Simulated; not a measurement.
Base system: a 16-atom supercell of SiC in the zinc blende structure (space group F-43m, No. 216; a = 4.3798 Å) at its relaxed geometry.

(Cell as relaxed with PBE.)

Levels (PAW): PBE (420 eV, no spin-orbit coupling); r2SCAN (500 eV, without spin-orbit coupling).

Each level relaxes its own structure.

One thing is altered: a neutral C on a Si site (antisite), atoms relaxed at fixed cell, starting from a slightly rattled geometry.

```json
[
 {"quantity": "largest displacement of a host atom from its site in the perfect cell", "PBE": "0.14 Å", "r2SCAN": "(withheld)"},
 {"quantity": "pressure", "PBE": "-11.2 GPa", "r2SCAN": "(withheld)"}
]
```

Task: Given the PBE results, estimate those of r2SCAN.

Result: 
- largest displacement of a host atom from its site in the perfect cell, r2SCAN: 0.13 Å
- pressure, r2SCAN: -11.5 GPa

PBE's pressure lies 0.35 GPa above r2SCAN's. Neither level is exact; r2SCAN is the comparison here, not a measurement.

The cell is small, so the values are those of an ordered compound at a high defect concentration; dilute-limit values will differ. Carbon has as many valence electrons as the silicon it replaces, so this neutral antisite is expected to be non-magnetic.
